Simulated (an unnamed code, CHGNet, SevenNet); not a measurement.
## Cu₂ZnSnSe₄ (I-42m, No. 121): properties by level of theory

```tsv
level (code)	lattice parameter a (Å)	c axis length (Å)
CHGNet 0.3.0 (CHGNet)	5.792	11.404
CHGNet-r²SCAN (CHGNet)	5.739	11.255
SevenNet-0 (SevenNet)	5.755	11.553
SevenNet-l3i5 (SevenNet)	5.758	11.535
LDA (unnamed code)	5.597	11.188
```

The unnamed code's density-functional and Hartree–Fock values are scalar-relativistic unless marked +SOC, with PAW data made under PBE.

The computed numbers hold no vibrational or temperature effects.

The unnamed code is a program for electronic structure.
